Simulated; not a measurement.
We consider SrCrO3 (Pm-3m, No. 221; start mp-20029), described by PBEsol (PAW).

Numerical settings: plane-wave cutoff 520 eV, 14×14×14 k mesh, Fermi–Dirac smearing 0.05 eV, spin-polarised with ferromagnetic order (the cell holds one Cr, so antiferromagnetic order between Cr sites was not tried), scalar-relativistic PAW data made under PBE.

Cell (relaxed with PBEsol):

```
CELL_PARAMETERS angstrom
      3.78768     0.00000     0.00000
      0.00000     3.78768     0.00000
      0.00000     0.00000     3.78768
ATOMIC_POSITIONS crystal
  Sr 0.50000 0.50000 0.50000
  Cr 0.00000 0.00000 0.00000
  O  0.50000 0.00000 0.00000
  O  0.00000 0.50000 0.00000
  O  0.00000 0.00000 0.50000
```

Question: Estimate the magnetic moment (largest site, within a sphere) that the calculation returns.

Answer: 
magnetic moment (largest site, within a sphere): 1.40 μB

Note: the magnetic order was assumed, not searched for or taken from measurement; functionals without U or exact exchange can leave correlated insulators metallic, so the missing gap need not be real.

Moments are spin moments.

Static lattice: no zero-point or thermal effects.

The result took very roughly 30 core-seconds.

A start named mp-… is a Materials Project structure, which can be a computed phase never made.
